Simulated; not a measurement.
Consider the energy of one form of BiWN3 over another. The value is E(A) − E(B), in meV per atom.

A: BiWN3 (R3c), 10 atoms in the cell; this is a cell from a database of computed structures that this text hasn't matched to a measured one; spin state with r2SCAN: run without spin, k-point mesh 8×8×8 on the run's own vectors.
```
BiWN3
1.0
    2.82542     1.63126     4.76604
   -2.82542     1.63126     4.76604
    0.00000    -3.26251     4.76604
Bi W N
2 2 6
Direct
  0.51423   0.51423   0.51423
  0.01423   0.01423   0.01423
  0.78398   0.78398   0.78398
  0.28398   0.28398   0.28398
  0.11688   0.56703   0.99957
  0.99957   0.11688   0.56703
  0.56703   0.99957   0.11688
  0.61688   0.49957   0.06703
  0.49957   0.06703   0.61688
  0.06703   0.61688   0.49957
```

B: BiWN3 (P4mm), 5 atoms in the cell; this is a cell from a database of computed structures that this text hasn't matched to a measured one; metallic (partly filled levels) with r2SCAN; spin state with r2SCAN: run without spin, k-point mesh 10×10×8 on the run's own vectors.
```xyz
5
Lattice="3.8540 0.0000 0.0000 0.0000 3.8540 0.0000 0.0000 0.0000 4.8293" Properties=species:S:1:pos:R:3 pbc="T T T"
Bi     1.9270     1.9270     1.9274
W      0.0000     0.0000     3.9076
N      0.0000     1.9270     3.2782
N      1.9270     0.0000     3.2782
N      0.0000     0.0000     0.8229
```

Computed with an electronic-structure code (plane waves, PAW), the program's default PAW set, cutoff 420 eV, 500 eV for r2SCAN. The structures are at rest with r2SCAN; other levels are single points on them. HSE06 runs on coarser k-point meshes, mended by the r2SCAN difference between the two meshes. Neutral cells; Fermi-Dirac smearing of at most 0.05 eV in the solids, energies taken to zero width. The lattices are those relaxed with r2SCAN, so at other levels the solids can be strained, which adds to the spread. A dispersion term (D3(BJ), or D4 for r2SCAN) was computed beside these levels and is taken off wherever the name lacks it. Static lattices, no vibrational contributions. Cells are local rest points, mostly with their start's symmetry. Spin-orbit coupling is left out. The d electrons get no Hubbard U. The state moves with the level: B is free of partly filled levels with HSE06 but metallic or partly filled with r2SCAN.

### Question
Give the value at the level HSE06.

### Answer
51 meV/atom for A less B, so BiWN3 (P4mm) (B) lies lower.

### Question
List the value at the remaining levels and say how far they part.

### Answer
| Method | value (meV/atom) | less HSE06 |
|---|---|---|
| r2SCAN | 38 | -13 |

The levels span 13 meV/atom, from r2SCAN (38) to HSE06 (51).

The program is a first-principles code.
